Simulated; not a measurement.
The parent structure is Zr in the hcp (Mg type) structure (space group P6_3/mmc, No. 194; a = 3.230 Å, c = 5.179 Å; relaxed with 0.1 eV smearing). Axes: x lies along a and z along c of the hexagonal cell.

All numbers come from PBE/PAW, no spin-orbit coupling.

Strains are applied to the cell and any free atomic positions relax.

One change was made to it. Results:

```csv
quantity,base,after
"pressure (mean of the normal stresses, compression positive)",0.0 GPa,2.8 GPa
shortest interatomic distance,3.191 Å,3.133 Å
energy relative to the base (free energy F),0 meV/atom,+9.2 meV/atom
```

Task: Name the change that was made.
A. uniaxial strain ε_xx = +2.00 %
B. uniaxial strain ε_xx = −3.00 %
C. uniaxial strain ε_xx = −0.50 %

Result: B, uniaxial strain ε_xx = −3.00 %. For comparison, the energy relative to the base in the other runs: uniaxial strain ε_xx = −0.50 % gives +0.2 meV/atom; uniaxial strain ε_xx = +2.00 % gives +3.8 meV/atom.

No phonon test of stability was made. All final runs are without spin polarisation.
